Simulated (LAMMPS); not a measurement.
Symmetric tilt boundaries about [001] in Ni (fcc) at 0 K, each the lowest of many starting structures.

Level of theory: classical force field (static), pair style eam/alloy, file CuNi.eam.alloy, run in LAMMPS.

| rotation (°) | energy | Σ | excess volume | plane |
|---|---|---|---|---|
| 56.6 | 1.20 J/m² | 109 | 0.33 Å | (13 7 0) |
| 57.2 | 1.19 J/m² | 157 | 0.32 Å | (11 6 0) |
| 58.1 | 1.18 J/m² | 53 | 0.32 Å | (950) |
| 59.5 | 1.17 J/m² | 65 | 0.35 Å | (740) |
| 61.9 | 1.13 J/m² | 17 | 0.30 Å | (530) |
| 64.9 | 1.11 J/m² | 85 | 0.29 Å | (11 7 0) |
| 67.4 | 1.05 J/m² | 13 | 0.29 Å | (320) |
| 70 | 1.03 J/m² | 149 | 0.25 Å | (10 7 0) |
| 71.1 | 1.00 J/m² | 37 | 0.24 Å | (750) |
| 73.7 | 0.936 J/m² | 25 | 0.21 Å | (430) |
| 75.8 | 0.891 J/m² | 65 | 0.20 Å | (970) |
| 77.3 | 0.838 J/m² | 41 | 0.18 Å | (540) |
| 78.6 | 0.797 J/m² | 101 | 0.18 Å | (11 9 0) |
| 79.6 | 0.749 J/m² | 61 | 0.19 Å | (650) |
| 81.2 | 0.688 J/m² | 85 | 0.16 Å | (760) |
| 82.4 | 0.638 J/m² | 113 | 0.12 Å | (870) |
| 84 | 0.549 J/m² | 181 | 0.11 Å | (10 9 0) |
| 84.5 | 0.494 J/m² | 221 | 0.12 Å | (11 10 0) |

Caution (row 84.5): the lowest energy was reached by under three starts, so a lower structure may have been missed.
